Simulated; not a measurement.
Start of a relaxation of TiSe2 on WTe2 (WTe2 trigonal-prismatic (1H), a metastable form; TiSe2 octahedral (1T); layers strained to one cell):

```xyz
6
Lattice="3.5102 0.0000 0.0000 -1.7551 3.0399 0.0000 0.0000 0.0000 27.8200" Properties=species:S:1:pos:R:3 pbc="T T T"
Te     1.7551     1.0133     9.0000
W      0.0000     2.0266    10.8100
Te     1.7551     1.0133    12.6200
Se     0.0000     2.0266    15.7200
Ti     0.0000     0.0000    17.2700
Se     1.7551     1.0133    18.8200
```

Level of theory: PBE (plane waves to 420 eV, PAW). Scalar-relativistic, without spin–orbit coupling; the runs are not spin-polarised. Its k-point mesh 15×15×1, Fermi–Dirac width 0.05 eV. A dipole correction is on.

Without a dispersion term the force test is met over a range of spacings. Held fixed: the whole cell; free forces relaxed under 0.012 eV/Å.

**Question.** What does it relax into, and how much energy is released?

**Answer.** The energy falls by 0.048 eV, and the end has space group P3m1, which the start had and the run cannot lower; the largest move of an atom within the cell is 0.380 Å (Te1).

```xyz
6
Lattice="3.5102 0.0000 0.0000 -1.7551 3.0399 0.0000 0.0000 0.0000 27.8200" Properties=species:S:1:pos:R:3 pbc="T T T"
Te     1.7551     1.0133     8.6197
W      0.0000     2.0266    10.4532
Te     1.7551     1.0133    12.2893
Se     0.0000     2.0266    16.0632
Ti     0.0000     0.0000    17.6265
Se     1.7551     1.0133    19.1880
```
